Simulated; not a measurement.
Start of a relaxation of (PbSe)6/(PbTe)6 rock salt (001) superlattice on PbTe -3.0%:

```yaml
crystal:
  lattice:
    - [4.50593, 0.00000, 0.00000]
    - [0.00000, 4.50593, 0.00000]
    - [0.00000, 0.00000, 38.45248]
  atoms:
    - { symbol: Pb, position: [0.00000, 0.00000, 0.00000] }
    - { symbol: Se, position: [0.50000, 0.50000, 0.00000] }
    - { symbol: Pb, position: [0.50000, 0.50000, 0.07946] }
    - { symbol: Se, position: [0.00000, 0.00000, 0.07946] }
    - { symbol: Pb, position: [0.00000, 0.00000, 0.15892] }
    - { symbol: Se, position: [0.50000, 0.50000, 0.15892] }
    - { symbol: Pb, position: [0.50000, 0.50000, 0.23838] }
    - { symbol: Se, position: [0.00000, 0.00000, 0.23838] }
    - { symbol: Pb, position: [0.00000, 0.00000, 0.31784] }
    - { symbol: Se, position: [0.50000, 0.50000, 0.31784] }
    - { symbol: Pb, position: [0.50000, 0.50000, 0.39730] }
    - { symbol: Se, position: [0.00000, 0.00000, 0.39730] }
    - { symbol: Pb, position: [0.00000, 0.00000, 0.48063] }
    - { symbol: Te, position: [0.50000, 0.50000, 0.48063] }
    - { symbol: Pb, position: [0.50000, 0.50000, 0.56784] }
    - { symbol: Te, position: [0.00000, 0.00000, 0.56784] }
    - { symbol: Pb, position: [0.00000, 0.00000, 0.65505] }
    - { symbol: Te, position: [0.50000, 0.50000, 0.65505] }
    - { symbol: Pb, position: [0.50000, 0.50000, 0.74225] }
    - { symbol: Te, position: [0.00000, 0.00000, 0.74225] }
    - { symbol: Pb, position: [0.00000, 0.00000, 0.82946] }
    - { symbol: Te, position: [0.50000, 0.50000, 0.82946] }
    - { symbol: Pb, position: [0.50000, 0.50000, 0.91667] }
    - { symbol: Te, position: [0.00000, 0.00000, 0.91667] }
```

These are PBE (plane waves to 420 eV, PAW) values and carry that method's errors. Scalar-relativistic, without spin–orbit coupling. Its k-point mesh 7×7×1, Fermi–Dirac width 0.01 eV.

Held fixed: cell quantities a, b, angles; free forces relaxed under 0.02 eV/Å.

**Question.** What does it relax into, and how much energy is released?

**Answer.** The energy falls by 0.070 eV, and the end has space group P4/nmm, which the start had and the run cannot lower.

```yaml
crystal:
  lattice:
    - [4.50593, 0.00000, 0.00000]
    - [0.00000, 4.50593, 0.00000]
    - [0.00000, 0.00000, 38.32316]
  atoms:
    - { symbol: Pb, position: [0.00000, 0.00000, 0.99770] }
    - { symbol: Se, position: [0.50000, 0.50000, 0.99661] }
    - { symbol: Pb, position: [0.50000, 0.50000, 0.07729] }
    - { symbol: Se, position: [0.00000, 0.00000, 0.07778] }
    - { symbol: Pb, position: [0.00000, 0.00000, 0.15853] }
    - { symbol: Se, position: [0.50000, 0.50000, 0.15825] }
    - { symbol: Pb, position: [0.50000, 0.50000, 0.23877] }
    - { symbol: Se, position: [0.00000, 0.00000, 0.23905] }
    - { symbol: Pb, position: [0.00000, 0.00000, 0.32001] }
    - { symbol: Se, position: [0.50000, 0.50000, 0.31952] }
    - { symbol: Pb, position: [0.50000, 0.50000, 0.39959] }
    - { symbol: Se, position: [0.00000, 0.00000, 0.40069] }
    - { symbol: Pb, position: [0.00000, 0.00000, 0.48207] }
    - { symbol: Te, position: [0.50000, 0.50000, 0.48492] }
    - { symbol: Pb, position: [0.50000, 0.50000, 0.57075] }
    - { symbol: Te, position: [0.00000, 0.00000, 0.56892] }
    - { symbol: Pb, position: [0.00000, 0.00000, 0.65480] }
    - { symbol: Te, position: [0.50000, 0.50000, 0.65629] }
    - { symbol: Pb, position: [0.50000, 0.50000, 0.74250] }
    - { symbol: Te, position: [0.00000, 0.00000, 0.74101] }
    - { symbol: Pb, position: [0.00000, 0.00000, 0.82655] }
    - { symbol: Te, position: [0.50000, 0.50000, 0.82838] }
    - { symbol: Pb, position: [0.50000, 0.50000, 0.91523] }
    - { symbol: Te, position: [0.00000, 0.00000, 0.91238] }
```
